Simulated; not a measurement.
An input (PBEsol (PAW, without spin-orbit coupling)):

Input:
```yaml
crystal:
  lattice:
    - [2.5603081028, 0, 0]
    - [1.2801540514, 2.2172918586, 0]
    - [1.2801540514, -0.7390972862, 2.0773678532]
  atoms:
    - { symbol: B, position: [0, 0, 0] }
    - { symbol: N, position: [0.5, 0.25, 0.75] }
basis: { ecutwfc: 420, ecutrho_ratio: 4, xc_grid: 2, fft_grid_basis: typed }
kpoints: { mp_grid: { grid: [16, 16, 16] } }
hamiltonian:
  xc: pbesol
  dispersion: none
  pseudopotentials: { kind: paw }
scf: { occupations: { method: fermi_dirac, width: 0.05 } }
relax: { f_tol: 0.005, max_steps: 50, cell: { stress_tol: 0.01, fix: [a, b, gamma] } }
output: { forces: true, stress: true }
checkpoint: { write: state.ck, write_every: 1000 }
```

Problem. Which symmetry and how many k-points will the program report, and about how many plane waves at Γ?

Solution. Space group R3m (ITA 160) with 6 operations, k-points 417 of 4096, and 259 plane waves at Γ.

Problem. And the final pressure?

Solution. -2.91 GPa (compression positive).

The cells carry an imposed strain or load. No phonon test of stability was made. The cell was made from BN in the zinc blende structure (space group F-43m, No. 216) by this change: biaxial strain +0.42 %, plane normal [111], relaxed out of plane.
